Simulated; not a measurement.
Take TlBiS2 (space group R-3m, No. 166) as the base.

```
TlBiS2
1.0
    2.07859     1.20008     7.44473
   -2.07859     1.20008     7.44473
    0.00000    -2.40015     7.44473
Tl Bi S
1 1 2
Direct
  0.50000   0.50000   0.50000
  0.00000   0.00000   0.00000
  0.26316   0.26316   0.26316
  0.73684   0.73684   0.73684
```

Cartesian axes are those of the cell as printed.

Calculations: PBE, no spin-orbit coupling.

Base values:

The electron mass is 0.21 mₑ along c, 0.15 mₑ across (at Γ) and the valence-band top at Γ is 0.00, -1.44, -1.44 eV. The band gap comes out as 0.50 eV and the hole mass is 0.25 mₑ along c, 0.23 mₑ across (at Γ).

Perturbation: uniaxial strain ε_xx = −0.60 %, all other strain components held at zero, atoms relaxed at fixed cell.

Question: Predict the new electron mass.

Answer: The electron mass goes from 0.21 mₑ along c, 0.15 mₑ across (at Γ) to 0.21 mₑ along z, 0.15 mₑ across (at Γ).

Question: Estimate the effect on the valence-band top at Γ.

Answer: The valence-band top at Γ (three highest levels, from the VBM) goes from 0.00, -1.44, -1.44 eV to 0.00, -1.45, -1.47 eV.

Question: Estimate the effect on the band gap.

Answer: The band gap is nearly the same (0.50 eV against 0.49 eV).

Question: What does the calculation give for the stress after the change?

Answer: The stress (xx, yy, zz, yz, xz, xy; compression positive) is (0.47, 0.14, 0.18, 0.07, 0.00, 0.00) GPa.

Question: Estimate the effect on the hole mass.

Answer: The hole mass becomes 0.24 mₑ along z, 0.22 mₑ across (at Γ) (base: 0.25 mₑ along c, 0.23 mₑ across (at Γ)).

With Bi and Tl present, leaving out spin-orbit coupling can change the band edges. Masses are band curvatures over ±0.01 Å⁻¹ around the edge. No phonon test of stability was made.
